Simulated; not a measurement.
Consider IrO2 in the rutile structure (space group P4_2/mnm, No. 136; a = 4.488 Å, c = 3.162 Å). Axes: x, y, z lie along a, b, c of the conventional cell.

The values are results of r2SCAN (PAW; 500 eV plane waves; no spin-orbit coupling), earlier PAW set, not measurements.

Strains are applied to the cell and any free atomic positions relax; under biaxial strain the out-of-plane vector relaxes too.

One change was made to it. Results:

The band gap stays zero; the pressure (mean of the normal stresses, compression positive) goes from zero to -3.3 GPa.

**Question.** Which change produced these results?
(A) biaxial strain +1.60 %, plane normal [001], relaxed out of plane
(B) biaxial strain +0.27 %, plane normal [001], relaxed out of plane
(C) strain tensor (xx, yy, zz, yz, xz, xy) = (−0.25, +0.69, +0.63, −0.38, −1.22, +0.92) %
(D) strain tensor (xx, yy, zz, yz, xz, xy) = (+0.57, −0.59, −1.46, −0.62, −0.98, +0.79) %

**Answer.** C, strain tensor (xx, yy, zz, yz, xz, xy) = (−0.25, +0.69, +0.63, −0.38, −1.22, +0.92) %. For comparison, the pressure in the other runs: biaxial strain +1.60 %, plane normal [001], relaxed out of plane gives -4.8 GPa; biaxial strain +0.27 %, plane normal [001], relaxed out of plane gives -0.9 GPa; strain tensor (xx, yy, zz, yz, xz, xy) = (+0.57, −0.59, −1.46, −0.62, −0.98, +0.79) % gives 5.7 GPa.

Without a gap, meshes like the base's 11×11×15 leave anisotropic stresses uncertain by several tenths of a GPa, and small strain energies with them. No phonon test of stability was made. No Hubbard U is applied, and correlation can decide whether such a compound is a metal. All final runs are without spin polarisation.
